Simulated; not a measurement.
## SnS2 (P6₃mc, No. 186; structure not from a measured cell): formation enthalpy by level of theory

No measured value is used here.

| level (code) | value (eV/atom) |
|---|---|
| LDA | -0.427 |
| PBE | (withheld) |
| PBEsol | -0.423 |
| PBE-D3(BJ) | -0.445 |
| PBE-D4 | -0.448 |

What belongs in the gaps?


- PBE, value (eV/atom): -0.399

Density-functional levels without +SOC have no spin–orbit coupling, which shifts binding energies of heavy elements. LDA, PBE, PBEsol, PBE-D3(BJ), PBE-D4: the relaxation could not lower the start's symmetry, so the cell can be a saddle point above a distorted one. Each level is taken at its own relaxed cell. The program's density-functional and Hartree–Fock values are scalar-relativistic unless marked +SOC, with PAW data made under PBE.
